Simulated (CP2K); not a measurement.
A self-consistent single point of AgCl (Fm-3m, 2 atoms in the cell) with CP2K.

Method: LDA (Pade form), GPW, DZVP-MOLOPT-SR-GTH basis, GTH-PADE potentials (GTH_POTENTIALS) run with CP2K.

```
AgCl
1.0
    3.92114     0.00000     0.00000
    1.96057     3.39581     0.00000
    1.96057     1.13194     3.20160
Ag Cl
1 1
Direct
  0.00000   0.00000   0.00000
  0.50000   0.50000   0.50000
```

Reference input (self-consistent single point, DFT PBEsol, GPW, DZVP-MOLOPT-SR-GTH basis, GTH-PBE potentials (GTH_POTENTIALS)): CUTOFF = 500 Ry; REL_CUTOFF = 50 Ry; KPOINTS/SCHEME = MONKHORST-PACK 10 10 10; GAMMA_CENTERED = T; XC_FUNCTIONAL = PBE:PBESOL; Ag/BASIS_SET = DZVP-MOLOPT-SR-GTH-q11; Ag/POTENTIAL = GTH-PBE-q11; Cl/BASIS_SET = DZVP-MOLOPT-SR-GTH-q7; Cl/POTENTIAL = GTH-PBE-q7; METHOD = GPW; EPS_DEFAULT = 1e-10; NGRIDS = 5. This run's input differs from it in these lines:

```diff
@@ -40,6 +40,3 @@
     &XC
-      &XC_FUNCTIONAL
-        &PBE
-          PARAMETRIZATION PBESOL
-        &END PBE
+      &XC_FUNCTIONAL PADE
       &END XC_FUNCTIONAL
@@ -75,3 +72,3 @@
       BASIS_SET DZVP-MOLOPT-SR-GTH-q11
-      POTENTIAL GTH-PBE-q11
+      POTENTIAL GTH-PADE-q11
     &END KIND
@@ -79,3 +76,3 @@
       BASIS_SET DZVP-MOLOPT-SR-GTH-q7
-      POTENTIAL GTH-PBE-q7
+      POTENTIAL GTH-PADE-q7
     &END KIND
```

Output, abridged:

```
 SCF WAVEFUNCTION OPTIMIZATION

  Step     Update method      Time    Convergence         Total energy    Change
     1 NoMix/Diag. 0.40E+00      -     0.71802572       -52.0089079706 -5.20E+01
     2 Broy./Diag. 0.40E+00      -     0.08188908       -52.2830717576 -2.74E-01
     3 Broy./Diag. 0.40E+00      -     0.11193616       -52.0816376832  2.01E-01
     4 Broy./Diag. 0.40E+00      -     0.01066745       -51.9735446719  1.08E-01
     5 Broy./Diag. 0.40E+00      -     0.00931895       -51.9860757524 -1.25E-02
     6 Broy./Diag. 0.40E+00      -     0.00137393       -51.9897605226 -3.68E-03
   [... 3 lines left out ...]
    10 Broy./Diag. 0.40E+00      -     0.00008473       -51.9830081008  4.97E-05
    11 Broy./Diag. 0.40E+00      -     0.00000208       -51.9828566391  1.51E-04
    12 Broy./Diag. 0.40E+00      -     0.00000130       -51.9828544628  2.18E-06
    13 Broy./Diag. 0.40E+00      -     0.00000005       -51.9828561597 -1.70E-06
  *** SCF run converged in    13 steps ***

  Overlap energy of the core charge distribution:               0.00000000000750
  Self energy of the core charge distribution:                -93.59704815638217
  Core Hamiltonian energy:                                     28.00218545984806
  Hartree energy:                                              22.18322620615390
  Exchange-correlation energy:                                 -8.57121966930301

  Total energy:                                               -51.98285615967571

 ENERGY| Total FORCE_EVAL ( QS ) energy [hartree]            -51.982855557650289

 FORCES| Atomic forces [hartree/bohr]
 FORCES|   Atom     x               y               z               |f|
 FORCES|      1  4.15819381E-15 -1.13163836E-16 -8.00940407E-15   9.02518340E-15
   [... lines left out ...]

 STRESS| Analytical stress tensor [bar]
 STRESS|                        x                   y                   z
 STRESS|      x       -4.58484093076E+04   1.47274837994E+00   1.04139207749E+00
 STRESS|      y        1.47274837994E+00  -4.58508013840E+04   8.90775401498E-01
 STRESS|      z        1.04139207749E+00   8.90775401498E-01  -4.58511646973E+04
 STRESS| 1/3 Trace                                            -4.58501251296E+04
```

The run converged in 13 iterations. Against the reference run the pressure goes from -1.65 to -4.59 GPa and the gap on the mesh goes from 0.650 to 0.513 eV.

The starting cell comes from a database of computed structures (which also holds hypothetical and non-ambient phases and stackings), without a prior relaxation at this level. Values carry the incompleteness of an atom-centred basis. With a pressure of about -5 GPa the cell is away from its equilibrium volume at this level.

Cost on one core of a shared machine: roughly 30 s.
